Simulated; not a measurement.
A computed series for TiSi2: pressure series

Take TiSi2 (space group Fddd, No. 70; a = 4.7601 Å, b = 8.1802 Å, c = 8.4994 Å) as the base.

Cell and atoms are relaxed at each pressure.

Computed with PBEsol, PAW, 420 eV (spin-orbit coupling left out), earlier PAW set.

Notes on the quantities. enthalpy: H = E + PV relative to the base's energy.

| change | shortest interatomic distance | enthalpy | density |
|---|---|---|---|
| base | 2.516 Å | – | 4.18 g/cm³ |
| pressure 0.3 GPa | 2.515 Å | +0.03 eV/atom | 4.18 g/cm³ |
| pressure 0.7 GPa | ___ | +0.06 eV/atom | ___ |
| pressure 1.5 GPa | 2.510 Å | +0.13 eV/atom | 4.22 g/cm³ |

### Question
Some entries are withheld; estimate them.

### Answer

- pressure 0.7 GPa, shortest interatomic distance: 2.513 Å
- pressure 0.7 GPa, density: 4.20 g/cm³

Load acts through the strain it causes; cell and atoms are relaxed under it. Whether these cells are dynamically stable was not tested. All final runs are without spin polarisation.
